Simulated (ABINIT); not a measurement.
ABINIT 10.0.3, DFT, PBE, plane waves, JTH v2.0 PBE PAW: bcc W, atoms displaced (W16), 16 atoms. Basis and mesh were picked for this test and aren't claimed converged.

```text
pseudos "W.GGA_PBE-JTH.xml"
acell 3*1.0 Angstrom
rprim
   6.3300000000    0.0000000000    0.0000000000
   0.0000000000    6.3300000000    0.0000000000
   0.0000000000    0.0000000000    6.3300000000
natom 16
ntypat 1
znucl 74
typat
1 1 1 1 1 1 1 1 1 1 1 1 1 1 1 1
xred
   0.9965570000    0.0010060000    0.9927860000
   0.2539140000    0.2465730000    0.2534450000
   0.0032640000    0.0053320000    0.5008260000
   0.2463430000    0.2482330000    0.7457460000
   0.9969260000    0.4949010000    0.9971000000
   0.2525570000    0.7512270000    0.2479200000
   0.9927750000    0.4903050000    0.4957550000
   0.2487880000    0.7515990000    0.7527350000
   0.4977200000    0.9982730000    0.9932910000
   0.7562590000    0.2523580000    0.2510710000
   0.5040800000    0.0054930000    0.5065250000
   0.7372480000    0.2457240000    0.7488270000
   0.5053540000    0.4915790000    0.9963700000
   0.7550120000    0.7521620000    0.2515610000
   0.5120130000    0.5047320000    0.5004230000
   0.7455430000    0.7469430000    0.7522050000
ecut 15.0
pawecutdg 30.0
pawovlp -1
nband 144
ngkpt 2 2 2
nshiftk 1
shiftk 0 0 0
nstep 100
tolvrs 1e-09
chkprim 0
chksymtnons 0
chksymbreak 0
occopt 3
tsmear 0.005
prtwf 0
prtden 0
prteig 0
prtebands 0
timopt -2
paral_kgb 1
np_spkpt 6
npband 1
npfft 8
bandpp 1
wfoptalg 14
```

```bash
OMP_NUM_THREADS=1 mpirun -np 48 abinit run.abi
```

The program reports k-points after symmetry: 8, bands: 144, symmetry operations: 1.

Hardware: AMD EPYC (Zen 5), 96 cores on 1 socket, no SMT, 12 L3 cache groups.

On 48 ranks this takes 27 s. Wall times, medians of two to five repeats, each run alone on the node (launch to exit). Unless noted, each process is bound to its own block of adjacent cores. The times hold for this build (conda-forge: MPICH, OpenBLAS, FFTW3, no OpenMP, no ScaLAPACK). Scratch files lie in a memory file system.

Q: Speed this job up; the result has to stay within 1.0 meV/atom in energy, 10 meV/Å in forces (largest component), 0.050 GPa in pressure. Keep to 48 cores.

A: One answer among several that fit: going from np_spkpt = 6, npband = 1, npfft = 8 to np_spkpt = 4, npband = 4, npfft = 3, one of the fastest among the values tried that keep the result.

```diff
-np_spkpt 6
-npband 1
-npfft 8
+np_spkpt 4
+npband 4
+npfft 3
```

Time: 27 s to 15 s (1.8× as fast). The largest move is in vtorho less vtowfk (density, occupations, waiting between k-points): 9.5 s to 1.2 s. Waiting and summing after the loop over k-points (vtorho(MPI)) goes from 8.5 s to 0.49 s, most of the change. What the program resolved moves too: np_spkpt from 6 to 4, npfft from 8 to 3, FFT grid from 45×48×48 to 45×45×45, fine FFT grid from 60×64×64 to 60×60×60. These two results differ by: energy 0.0015 meV/atom, forces (largest component) 1.6 meV/Å, pressure 0.0053 GPa. Others tried: np_spkpt = 3, npband = 16, npfft = 1, bandpp = 1, wfoptalg = 114 (15 s); np_spkpt = 1, npband = 16, npfft = 3, bandpp = 1, wfoptalg = 14 (15 s); np_spkpt = 2, npband = 8, npfft = 3, bandpp = 1, wfoptalg = 14 (16 s); np_spkpt = 8, npband = 6, npfft = 1, bandpp = 24, wfoptalg = 114 (16 s); np_spkpt = 2, npband = 3, npfft = 8, bandpp = 1, wfoptalg = 14 (17 s); np_spkpt = 3, npband = 2, npfft = 8, bandpp = 1, wfoptalg = 14 (19 s); np_spkpt = 1, npband = 6, npfft = 8, bandpp = 1, wfoptalg = 14 (19 s); np_spkpt = 6, npband = 8, npfft = 1, bandpp = 18, wfoptalg = 114 (24 s). 3 planned settings were not run, for want of time.
